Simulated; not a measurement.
```yaml
crystal:
  lattice:
    - [2.71141, 0.00000, 0.00000]
    - [-1.35570, 2.34815, 0.00000]
    - [0.00000, 0.00000, 17.69298]
  atoms:
    - { symbol: Rh, position: [0.00000, 0.00000, 0.00035] }
    - { symbol: Rh, position: [0.66667, 0.33333, 0.12512] }
    - { symbol: Rh, position: [0.33333, 0.66667, 0.24992] }
    - { symbol: Rh, position: [0.00000, 0.00000, 0.37500] }
    - { symbol: Rh, position: [0.66667, 0.33333, 0.50000] }
    - { symbol: Rh, position: [0.33333, 0.66667, 0.62508] }
    - { symbol: Rh, position: [0.00000, 0.00000, 0.74988] }
    - { symbol: Rh, position: [0.66667, 0.33333, 0.87465] }
```

The numbers are results of PBE (plane waves to 420 eV, PAW), not measurements. Scalar-relativistic, without spin–orbit coupling. Its k-point mesh 27×27×6, Fermi–Dirac width 0.1 eV.

**Question.** Which polytype is this, and how does it compare with the cubic form?

**Answer.** Rh 8H (hcccccch), stacking ACBACBAC, hexagonality 25 %, space group P-3m1 (a stacking that need not occur in nature); +10 meV/atom against 3C, layer spacing over a = 0.8157 (ideal 0.8165).
